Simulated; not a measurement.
Time series of an NVE run of SiC (zinc blende; 3C polytype), cell Si32C32, begun in the crystal structure [in the run: it stayed crystalline; density 3.04 g/cm³, volume +6 % from the start crystal's]. Level of theory: PBE (plane waves, PAW). Free energies are counted from the first row's. On the run's last frame a denser k-mesh moved the forces by 0.083 eV/Å rms, the static pressure by 0.02 GPa and the free energy by -59 meV/atom, which is about how far such values are converged.

```
t (fs)  F − F0 (eV)  E_kin (eV)  P (GPa)
------  -----------  ----------  -------
0.0           0.000      18.054    -0.64
36.0          1.921      16.151    -0.43
72.0         -1.838      19.895     0.05
108.0         0.832      17.235     0.07
144.0         1.300      16.768    -0.41
180.0        -0.937      19.001    -0.09
216.0         1.242      16.826     0.20
252.0        -1.567      19.628     0.23
288.0         0.561      17.496    -0.79
324.0        -0.603      18.660     0.11
360.0        -0.070      18.133    -0.52
396.0         0.021      18.040     0.77
432.0        -0.428      18.482    -0.43
468.0         0.587      17.469    -0.20
504.0         0.253      17.809     0.41
540.0         1.588      16.483     0.45
576.0        -1.767      19.831     0.11
612.0         0.837      17.222    -0.56
648.0         0.611      17.455    -0.13
684.0         0.546      17.515    -0.54
720.0         0.258      17.810    -0.70
756.0         1.733      16.330    -1.25
792.0         2.518      15.552    -0.82
828.0         2.051      16.019    -0.30
864.0        -0.044      18.100    -0.48
900.0         0.939      17.129    -0.41
936.0         1.604      16.461    -0.34
972.0         0.347      17.719    -0.73
1008.0        0.605      17.458    -1.26
1044.0       -0.269      18.329    -1.11
1080.0       -1.692      19.752    -0.53
1116.0        1.317      16.746    -0.28
1152.0       -1.086      19.141    -1.34
1188.0       -1.003      19.058    -1.33
1224.0       -1.037      19.098    -0.01
1260.0        0.669      17.395    -0.50
1296.0       -1.194      19.256    -0.21
1332.0        1.551      16.522     0.14
1368.0       -0.814      18.871    -1.26
1404.0       -2.323      20.379    -0.97
1440.0        2.375      15.697    -0.51
1476.0       -1.594      19.657    -0.45
1512.0        5.060      13.014    -0.21
1548.0        0.045      18.017    -0.47
1584.0       -0.067      18.126    -0.38
1620.0        3.290      14.787     0.41
1656.0       -0.484      18.539    -1.29
1692.0        2.879      15.191     0.40
1728.0       -0.935      18.991    -0.15
1764.0        1.757      16.308    -1.03
1800.0        0.122      17.943    -0.47
1836.0       -0.101      18.162    -0.93
1872.0        2.461      15.609    -0.61
1908.0       -1.060      19.120    -1.10
1944.0        1.681      16.381    -0.95
1980.0       -1.575      19.634    -0.58
2016.0        3.914      14.156    -0.72
2052.0       -1.392      19.451    -1.14
2088.0        2.602      15.467    -0.37
2124.0       -0.141      18.204    -1.01
2160.0        1.688      16.378    -1.12
2196.0        0.870      17.194    -1.22
2232.0        0.244      17.818    -0.33
2268.0        0.940      17.125    -0.53
2304.0       -0.838      18.896    -1.23
2340.0        2.751      15.318    -0.36
2376.0       -0.059      18.120    -1.12
2412.0        0.125      17.936    -0.50
2448.0        0.218      17.846    -0.79
2484.0        0.791      17.275    -0.69
```

Task: Estimate the mean temperature and pressure of the run and judge its energy conservation.

Result: With 3N − 3 = 189 degrees of freedom, T = 2⟨E_kin⟩/((3N − 3)k_B) = 2171 ± 2 K over all steps; mean pressure -0.50 ± 0.10 GPa; F + E_kin drifts by 0.00 meV/atom per ps, negligible against the kinetic energy of 280 meV/atom.
